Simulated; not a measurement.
Start of a relaxation of GaN-ML on GaN-ML (facing Ga atop Ga, which symmetry holds and which is mostly a maximum against sliding; GaN-ML a predicted or substrate-bound sheet, here free):

```xyz
4
Lattice="3.2070 0.0000 0.0000 -1.6035 2.7774 0.0000 0.0000 0.0000 21.3500" Properties=species:S:1:pos:R:3 pbc="T T T"
Ga     0.0000     1.8516     9.0000
N      1.6035     0.9258     9.0000
Ga     0.0000     1.8516    12.3500
N      0.0000     0.0000    12.3500
```

These are PBE (plane waves to 420 eV, PAW) values and carry that method's errors. Spin–orbit coupling is left out. Its k-point mesh 12×12×1, Fermi–Dirac width 0.01 eV. A dipole correction is on.

Without a dispersion term the force test is met over a range of spacings. Held fixed: the whole cell; free forces relaxed under 0.012 eV/Å.

### Question
What does it relax into, and how much energy is released?

### Answer
The energy falls by 0.056 eV, and the end has space group P-3m1, which the start had and the run cannot lower; the largest move of an atom within the cell is 0.518 Å (N4).

```xyz
4
Lattice="3.2070 0.0000 0.0000 -1.6035 2.7774 0.0000 0.0000 0.0000 21.3500" Properties=species:S:1:pos:R:3 pbc="T T T"
Ga     0.0000     1.8516     8.4843
N      1.6035     0.9258     8.4816
Ga     0.0000     1.8516    12.8657
N      0.0000     0.0000    12.8684
```
